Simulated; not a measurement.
**The (211) surface of ScAl3 in its 1x1 cell (cut with top plane Al + Sc, bottom plane 2 Al), outermost plane spacing 0.84 Å in the ideal cut**

These are PBE (plane waves to 420 eV, PAW) values and carry that method's errors.

Slab: 28 atoms, Al21Sc7, 10.9 Å thick at the start; k 7x6x1, smearing 0.1 eV, dipole-corrected; all atoms relaxed; held to the start's symmetry, so lower structures may exist; no spin, no spin-orbit, no U.

- surface energy (mean of two unlike faces): 1.42 J/m^2
- surface energy before relaxation (mean of two unlike faces): 1.47 J/m²
- work function of the top face: 3.80 eV
- energy released by relaxation: 0.28 eV
- cost: very roughly 7 core-minutes
